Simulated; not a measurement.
Seebeck coefficient (μV/K, mean over directions) of n-type LiBr (Fm-3m) against carrier density, PBEsol, rigid bands. Computed gap 4.98 eV; densities at which minority carriers matter at this gap, or further valleys turn the trend, are left out. Conductivity mass 0.35 mₑ (harmonic mean over directions), N_c = 5.2e18 cm⁻³ at 300 K.

| electron density | 300 K | 500 K |
|---|---|---|
| 1e16 cm⁻³ | -752 | -819 |
| 1e17 cm⁻³ | -553 | -621 |
| 1e18 cm⁻³ | -356 | -423 |
| 3e18 cm⁻³ | -265 | -330 |
| 1e19 cm⁻³ | ___ | -231 |
| 3e19 cm⁻³ | ___ | -149 |
| 1e20 cm⁻³ | -49 | -80 |
| 3e20 cm⁻³ | -28 | -53 |

Complete the blanks.


- 1e19 cm⁻³, 300 K: -171
- 3e19 cm⁻³, 300 K: -100

Rigid bands with a gap fixed in temperature, one relaxation time for all states, no polarons or phonon drag, and whether or not such doping can be reached. Spin-orbit coupling is left out.
